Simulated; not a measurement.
The reference is a 16-atom supercell of MoP (space group P-6m2, No. 187) at its relaxed geometry.

```
CELL_PARAMETERS angstrom
      6.41255     0.00000    -3.17380
     -3.20627     5.55343     0.00000
      1.60314    -2.77671     6.34759
ATOMIC_POSITIONS crystal
  Mo 0.00000 0.00000 0.00000
  Mo 0.00000 0.25000 0.50000
  Mo 0.00000 0.50000 0.00000
  Mo 0.00000 0.75000 0.50000
  Mo 0.50000 0.12500 0.25000
  Mo 0.50000 0.37500 0.75000
  Mo 0.50000 0.62500 0.25000
  Mo 0.50000 0.87500 0.75000
  P  0.33333 0.37500 0.41667
  P  0.33333 0.62500 0.91667
  P  0.33333 0.87500 0.41667
  P  0.33333 0.12500 0.91667
  P  0.83333 0.50000 0.66667
  P  0.83333 0.75000 0.16667
  P  0.83333 0.00000 0.66667
  P  0.83333 0.25000 0.16667
```

The values are results of plane-wave PAW DFT at the PBEsol level (unnamed code 420 eV), scalar-relativistic without spin-orbit coupling, not measurements.

For the base:

The pressure comes out as 0.0 GPa.

Perturbation: one Mo atom is replaced by Pt, atoms relaxed at fixed cell, starting from a slightly rattled geometry.

**Question.** What does the calculation give for the largest displacement of a host atom from its site in the perfect cell and pressure after the change?

**Answer.** The largest displacement of a host atom from its site in the perfect cell comes out as 0.09 Å; the pressure goes from zero to 2.9 GPa.

In so small a cell the defect repeats every few ångströms: this is an ordered compound, not a dilute defect. The final runs are not spin-polarised. The defect cell is not spin-polarised.
